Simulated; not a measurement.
Consider the energy of one form of Li(BC)2 over another. The value is E(A) − E(B), in meV per atom.

A: Li(BC)2 (Pmma), 10 atoms in the cell; this is a structure built by hand that this text hasn't matched to a measured one, k-point mesh 12×8×6 on the run's own vectors.
```
CELL_PARAMETERS angstrom
      0.00000     2.70029     0.00000
      0.00000     0.00000     4.65792
      6.93262     0.00000     0.00000
ATOMIC_POSITIONS crystal
  B  0.00000 0.33010 0.25000
  B  0.50000 0.16240 0.75000
  C  0.00000 0.33325 0.75000
  C  0.50000 0.16858 0.25000
  Li 0.50000 0.50000 0.00000
  Li 0.50000 0.50000 0.50000
  B  0.50000 0.83760 0.25000
  B  0.00000 0.66990 0.75000
  C  0.50000 0.83142 0.75000
  C  0.00000 0.66675 0.25000
```

B: Li(BC)2 (P-3m1), 5 atoms in the cell; this is a structure built by hand that this text hasn't matched to a measured one, k-point mesh 18×18×6 on the run's own vectors.
```xyz
5
Lattice="2.7037 0.0000 0.0000 -1.3519 2.3415 0.0000 0.0000 0.0000 6.3324" Properties=species:S:1:pos:R:3 pbc="T T T"
Li     0.0000     0.0000     0.0000
B      0.0000     1.5610     1.7506
B      1.3519     0.7805     4.5818
C      0.0000     1.5610     4.6456
C      1.3519     0.7805     1.6868
```

All numbers come from an electronic-structure code, plane waves with PAW, the program's default PAW set, cutoff 420 eV, 500 eV for r2SCAN. The structures are at rest with PBE+D3(BJ); other levels are single points on them. Neutral cells; Fermi-Dirac smearing of at most 0.05 eV in the solids, energies taken to zero width. The lattices are those relaxed with PBE+D3(BJ), so at other levels the solids can be strained, which adds to the spread. A dispersion term (D3(BJ), or D4 for r2SCAN) was computed beside these levels and is taken off wherever the name lacks it. Nuclei at rest; no vibrational terms. No structure search was made; lower ones may exist.

Question: Give the value at the level r2SCAN.

Answer: -37 meV/atom for A less B, so Li(BC)2 (Pmma) (A) lies lower.

Question: How does the value move with the functional?

Answer: 
```tsv
Method	value (meV/atom)	less r2SCAN
PBE	-37	0
PBE+D3(BJ)	-20	17
```

The levels span 17 meV/atom, from PBE (-37) to PBE+D3(BJ) (-20).
